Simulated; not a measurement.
**La3In, pressure series**

Start from La3In in the Cu3Au type structure (space group Pm-3m, No. 221; a = 5.0746 Å).

Cell and atoms are relaxed at each pressure.

All numbers come from DFT with r2SCAN, PAW potentials and a 500 eV plane-wave cutoff, no spin-orbit coupling.

```json
[
 {"variant": "base", "shortest interatomic distance": "3.588 Å", "density": "6.75 g/cm³"},
 {"variant": "pressure −2 GPa", "shortest interatomic distance": "3.658 Å", "density": "6.38 g/cm³"},
 {"variant": "pressure −1 GPa", "shortest interatomic distance": "3.621 Å", "density": "6.57 g/cm³"},
 {"variant": "pressure 0.9 GPa", "shortest interatomic distance": "3.562 Å", "density": "6.91 g/cm³"},
 {"variant": "pressure 2.1 GPa", "shortest interatomic distance": "3.530 Å", "density": "7.09 g/cm³"},
 {"variant": "pressure 4.5 GPa", "shortest interatomic distance": "3.475 Å", "density": "7.44 g/cm³"},
 {"variant": "pressure 9 GPa", "shortest interatomic distance": "3.394 Å", "density": "7.98 g/cm³"},
 {"variant": "pressure 15 GPa", "shortest interatomic distance": "3.313 Å", "density": "8.58 g/cm³"},
 {"variant": "pressure 22.5 GPa", "shortest interatomic distance": "___", "density": "___"},
 {"variant": "pressure 30 GPa", "shortest interatomic distance": "3.172 Å", "density": "9.78 g/cm³"}
]
```

Problem. Complete the table.

Solution. 
- pressure 22.5 GPa, shortest interatomic distance: 3.234 Å
- pressure 22.5 GPa, density: 9.22 g/cm³

Load acts through the strain it causes; cell and atoms are relaxed under it. Stability against distortions was not tested. No other phases were tried under pressure.
